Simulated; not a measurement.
Starting structure for a constructed model of the (100) surface of fcc Cu, c(2x2) surface alloy, Mn on one Cu site of the top plane (bottom of the slab: a bare face, its two planes held).

```xyz
12
Lattice="2.5668 2.5668 0.0000 -2.5668 2.5668 0.0000 0.0000 0.0000 25.5000" Properties=species:S:1:pos:R:3 pbc="T T T"
Cu     1.2834     1.2834     8.2020
Cu    -1.2834     1.2834     8.2020
Cu     0.0000     0.0000    10.0170
Cu     0.0000     2.5668    10.0170
Cu     1.2834     1.2834    11.8320
Cu    -1.2834     1.2834    11.8320
Cu     0.0000     0.0000    13.6470
Cu     0.0000     2.5668    13.6470
Cu     1.2834     1.2834    15.4620
Cu    -1.2834     1.2834    15.4620
Mn     0.0000     0.0000    17.2980
Cu     0.0000     2.5668    17.2980
```

These are PBE (plane waves to 420 eV, PAW) values and carry that method's errors.

Model: 12-atom slab, 9.1 Å thick at the start (thin: gaps and levels are the slab's own), 10x10x1 mesh, Fermi-Dirac 0.1 eV, dipole correction, 4 atoms held, the rest relaxed; start symmetry kept, larger cells not searched; spin-polarised, no spin-orbit, no U. Held atoms (counted from 1): 1, 2, 3, 4.

**Question.** Which atoms move most when this structure relaxes, how far, and what energy is gained?

**Answer.** the energy falls by 0.049 eV. The run ends with a moment of 4.2 μB a cell. It is one candidate, not shown to be the stable structure of the face. Moves over a fifth of the largest (Å, atoms counted from 1):

```tsv
atom	Δx	Δy	Δz
Mn11	0.00	0.00	0.15
Cu12	0.00	0.00	-0.07
```

Path of the relaxation:

```tsv
step	E − E_final (eV)	largest force component (eV/Å)
1	0.049	0.502
2	0.024	0.328
3	0.001	0.084
4	0.000	0.013
5	0.000	0.013
```
